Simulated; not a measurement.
Functionals compared on H on the 1x1 (0001) surface of Ti3Al (cut with top plane Al + 3 Ti), one in a 1x1 cell, started at the site 'bridge Ti-Ti (span 3.0 Å)', in the program (plane waves, PAW). The structure was relaxed with PBE; the other rows are single points on it, each with its references at the same level. Cutoff 420 eV (500 eV for r2SCAN).

Host crystal: Ti3Al, a metal or without a clear band gap (PBE).

Slab: 17 atoms, 7.1 Å thick at the start under the adsorbate (thin: gaps and levels are the slab's own); k 6x6x1, smearing 0.1 eV, dipole-corrected; 8 atoms held, the rest relaxed; held to the start's symmetry, so lower structures may exist; no spin, no spin-orbit, no U, no dispersion correction. At the end it is bonded to 3 Ti. In PBE it is, or lies within 0.03 eV of, the lowest of the starts that converged. These notes are the PBE run's. Adsorption energies are against ½ H2(g). A negative adsorption energy means that the adsorbate is more stable on the surface than in its reference.

| functional | adsorption energy (eV) | work function of the top face (eV) | change of the work function (eV) | rough cost of the single point |
|---|---|---|---|---|
| PBE | -1.20 | 4.33 | 0.03 | – |
| RPBE | -1.08 | 4.21 | 0.02 | about 70 core-seconds (a rough figure) |
| r2SCAN | (withheld) | (withheld) | (withheld) | about 120 core-seconds (a rough figure) |

Question: Fill in the missing entries.

Answer: 
- r2SCAN, adsorption energy (eV): -1.35
- r2SCAN, work function of the top face (eV): 4.35
- r2SCAN, change of the work function (eV): -0.01

The program is a quantum-chemistry and plane-wave code.
